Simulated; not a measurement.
The parent structure is Mg2Si (space group Fm-3m, No. 225).

```cif
data_Mg8Si4
_chemical_formula_sum 'Si4 Mg8'
_space_group_name_H-M_alt 'Fm-3m'
_space_group_IT_number 225
_space_group_name_Hall '-F 4 2 3'
_cell_length_a 6.33814
_cell_length_b 6.33814
_cell_length_c 6.33814
_cell_angle_alpha 90.000
_cell_angle_beta 90.000
_cell_angle_gamma 90.000
loop_
_atom_site_label
_atom_site_type_symbol
_atom_site_symmetry_multiplicity
_atom_site_Wyckoff_symbol
_atom_site_fract_x
_atom_site_fract_y
_atom_site_fract_z
_atom_site_occupancy
Si1 Si 4 a 0.00000 0.00000 0.00000 1
Mg1 Mg 8 c 0.25000 0.25000 0.25000 1
```
(The calculation used a cell of 3 atoms; values per cell refer to that cell.)

Method: r2SCAN/PAW, no spin-orbit coupling.

For the base:

The electron mass comes out as 0.56 mₑ along k, 0.19 mₑ across (at X) and the smallest direct gap is 2.48 eV. The volume per atom is 21.22 Å³.

The change: Sn takes the place of Si on all its sites, then cell and atoms are relaxed.

**Question.** Predict the new electron mass.

**Answer.** The electron mass goes from 0.56 mₑ along k, 0.19 mₑ across (at X) to 1.0 mₑ along k, 0.14 mₑ across (at X).

**Question.** What does the calculation give for the smallest direct gap after the change?

**Answer.** The smallest direct gap shrinks by 0.47 eV, from 2.48 eV to 2.01 eV.

**Question.** How does this affect the volume per atom?

**Answer.** The volume per atom grows by 4.54 Å³ (21.22 Å³ → 25.76 Å³).

Masses are band curvatures over ±0.01 Å⁻¹ around the edge. Along k means along the line from Γ to the band edge. Whether these cells are dynamically stable was not tested.
